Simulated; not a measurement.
A periodic model of amorphous C192:

```xyz
192
Lattice="12.1000 0.4404 0.0276 0.4403 11.7330 0.4386 0.0280 0.4385 12.1188" Properties=species:S:1:pos:R:3 pbc="T T T"
C      1.0753     3.0372     3.3113
C      3.5405     0.6600     5.3854
C      9.0120     3.7947     4.0672
C      9.8010     9.7920     4.3979
C     10.6163     2.1512    11.7826
C      0.4366     7.1666     1.3570
C     10.9907     1.8151     2.9567
C      1.5925    10.5570     1.8367
C      6.2536    11.6115     0.9478
C      9.9465     9.9457     1.5508
C      7.3693     1.0789     7.6547
C      3.9422    11.7290     0.4701
C     10.9877     7.7726     8.6459
C      6.6445     5.3889     9.1977
C      5.8638     5.1123     3.7519
C      3.2722     0.7205     1.2559
C      9.1782     2.6366     8.8975
C      0.9523     4.4617     3.2581
C     10.9426    10.3570     8.8712
C      5.3077    12.0264    12.0805
C      7.8259     6.2621     8.6055
C      3.8283     4.1520     4.2258
C      9.5708     6.2330    11.7838
C      2.5966    12.0983     9.5693
C      0.6833     5.5195     4.3113
C      1.5169     6.5849     2.2899
C     11.5903     6.2688    10.5422
C     11.7628     2.4865    10.8363
C      2.0302     2.9453    11.6795
C      7.1156     5.5913     4.2627
C     11.3103     3.6580     9.7927
C      4.2987     8.0737     9.1766
C      4.1763     9.0907     5.7965
C      6.8319    11.9569     8.6210
C      1.8470     3.1654     0.8695
C      4.0393     8.9311     4.4318
C      2.0566    10.5889     7.8232
C      0.7768     1.0392     8.8758
C      0.9816     0.1372     1.8945
C      3.2128     4.6774     7.7640
C      1.7527     8.9120    10.9636
C     10.8125    10.8933    10.2372
C     11.2919     4.9889     9.5777
C      7.3260     9.7406     8.0265
C      7.8431     2.6237    11.6367
C      8.3586     1.4506    11.0931
C      5.0246     9.1790    10.0358
C      2.9250     3.9229     5.3594
C      7.4717     9.6878    11.0443
C      8.6093     9.7919    10.2202
C     11.9556    11.7368     7.0406
C      6.9483    11.1758     4.3819
C      6.7347     6.5087     6.4382
C      4.1836     5.2538    11.6189
C      1.8856     2.9952     5.7030
C      2.0132     7.6772     4.5319
C     11.3600     6.8880     0.8486
C     10.6992     1.7814     4.4296
C     10.2855     7.4514     1.5928
C      5.5015     3.4313    10.9637
C      1.9393     1.0758     1.7941
C      9.5028    11.0149     2.4798
C     11.5044     1.5084     9.5739
C      7.5679     8.5604     7.1790
C      8.6489     5.8236     0.7547
C     10.2182     8.7604     2.2094
C      9.0922     6.7626     1.7013
C      2.0342    10.2548     0.5384
C      9.4184    10.2731    12.3156
C      4.5776     5.5061     5.9192
C      0.5720     8.6104     1.2156
C     10.5236     7.2278     9.9075
C      1.4960     5.1115     2.1423
C      8.5437     9.9539     8.8184
C     10.2473     2.6134     2.1325
C     10.9307     2.5528     7.2521
C      0.9474     2.3958     4.6981
C      4.5963     6.7059     9.2615
C      3.0231     3.3295    10.6623
C      3.0129     8.3395     3.7963
C      6.7993     6.8953     1.7745
C      0.8417    10.2777     7.2927
C      9.7917    10.1858    10.9932
C      8.2027     1.4903     8.7855
C      4.9129     8.4882     2.3926
C      9.9485     2.3717     0.7354
C      2.8429     7.1304     1.8094
C      2.5815     3.4216     8.0897
C      5.6339    11.5359    10.7445
C      5.2493    10.0168     5.8876
C      4.3858     1.0861     2.0501
C      9.8281    10.4990     6.7151
C      6.3680    10.7766     7.8995
C      7.4769    10.8765     1.0119
C      7.2107     5.5529     1.1672
C      4.2406     5.4843     8.5712
C     10.8014    11.3719     6.2630
C      1.7336     1.7738     9.7027
C      5.5892     4.9735     8.1099
C      9.7889     1.2272    11.1262
C      0.5716     9.7138     2.2535
C     10.4414    11.0039     3.7676
C     11.0252    12.1969    10.5588
C      3.3644     8.5606     8.1467
C      9.0046     5.1686     8.2172
C      7.9998     7.3044     2.4707
C      8.0158     8.8566     5.8815
C      3.4182     4.7868     6.3928
C      8.8724    10.0550     5.6159
C      1.3939     9.4859    12.2473
C     10.5908     5.4160     8.2129
C      7.3786     1.9417     6.4322
C      2.1056     7.8461     5.9783
C      7.9359    10.2802    12.3106
C      5.2151    10.8736     7.0710
C      7.0993    11.8195     3.0995
C      2.6105     9.5432     8.6600
C      5.6494     5.6961     6.7754
C      6.8146    11.9958    10.0620
C      8.5414     0.6790     4.7676
C     11.5420     9.0738     8.4223
C      1.1446     1.3235     7.3991
C      7.3881     7.1706     7.4868
C      3.0784     5.2609     0.2735
C      0.8560     7.6711     6.6919
C     10.9995     6.3581    11.9975
C      9.8917     4.6878     7.0958
C      5.2200     6.2369    11.5421
C      3.4912     6.5155     0.7707
C      5.6101     7.5581     1.4564
C      4.4864     3.3653     3.1917
C      9.1264     3.3929     2.6801
C     11.9497     1.5226     6.6005
C      6.8180     7.5499    10.2459
C      4.6534    10.5641    10.2287
C      2.7359    11.9287     8.0113
C      1.8214     2.6757     7.0859
C      4.7027     5.2199     4.5488
C      5.8542     3.6507     7.5844
C     11.1971     6.7340     7.7434
C      3.5012     8.0979     2.5001
C      6.8898     4.3113     1.7456
C      7.7975     7.9328     4.8531
C     10.1543     3.4152     6.4672
C      5.9108    10.1599     4.5933
C      2.5853     2.9088     9.4078
C     12.1329     6.9015     6.6529
C      8.1846     4.7924     4.3509
C      4.0381    11.7794     7.0777
C      1.5651     2.4571     2.0851
C      9.6475     8.7265     3.5516
C      3.7359     1.3117     4.3407
C      7.3594     4.1607     9.7023
C      8.0851    11.2998     5.1956
C      8.4285     8.0069     3.5948
C      8.5667     2.7111     0.5764
C     11.8059     0.6375     2.5585
C      8.1867    11.3368     2.2556
C      7.0713     6.8012     5.1080
C      6.5886     2.9982     6.8258
C      8.1093     3.4496     1.7173
C     10.7163     2.6254     8.7750
C      2.4364     9.7325    10.0885
C      5.1728     9.2784     3.6324
C      4.8326     6.8207     0.4274
C      9.3426     6.9049    10.4878
C      5.7344     4.1695     2.7280
C      4.2026     1.9777     3.2103
C      8.3800     1.8722     5.4098
C      1.2685     6.7400     3.8014
C     10.4243    12.0859     4.9630
C      0.4095     8.8072     7.4231
C      8.0814     7.0711     9.8648
C      9.6945    10.3200     8.1236
C      2.0877     4.5343     1.0113
C      9.5787     2.8255     5.1219
C      5.5820     0.4399     1.7868
C     12.2462     5.9600     5.6016
C      6.8190     3.3785    10.8272
C      4.2855     3.9837    10.9838
C      3.1525    10.9798    10.4813
C      3.2482     8.4245     6.6382
C      8.5451     3.9156     9.0101
C      7.6290     0.9624     9.9377
C     11.8040    11.0374     3.1214
C     12.0261     2.0052     5.1623
C      6.3602     8.8491    10.5035
C      1.1561     2.0400    11.0535
C      5.8485     6.4230    10.1187
C      0.7566     6.5396    10.4747
C      1.2826     7.6342    10.6159
C      2.9874    11.3824    11.9132
```

These are PBE-D3(BJ), scalar-relativistic without spin-orbit coupling (plane waves to 420 eV, PAW) values and carry that method's errors. In the spin-polarised cell the level spacing at the Fermi energy can part levels of unlike spin.

The cell was made by melting and quenching with the CHGNet potential and then relaxed with DFT. The hot cell started wider than the set density and was brought back towards it in steps. It is the lowest in DFT energy of 4 quenches. It is a model cell: composition and starting density were chosen by hand, and all elements were melted together. The geometry includes D3(BJ) dispersion. Its density started from a set value of 2.15 and ended at 2.23 g/cm³. The quench (nominally 770 K/ps over its main leg) was far faster than any real one, so the model tends to hold more defects than a real film. One small periodic cell is one sample of the glass; other quenches scatter about these values. Volume and shape were free in the relaxation. On the zone centre alone force components of up to 0.17 eV/Å stay, since the relaxation ran on one k-point at (1/4, 1/4, 1/4).

Bonds are counted up to C-C 1.78 Å.

Task: Give the coordination numbers, mean bond lengths and angles.

Result: 
```json
{
  "Mean coordination of C": "3.07 (9 with 2, 160 with 3, 23 with 4)",
  "Mean C-C bond": "1.458 Å (spread 0.070 Å, 295 counted)",
  "Bond angle at C": "mean 117.3°, spread 12.7°"
}
```
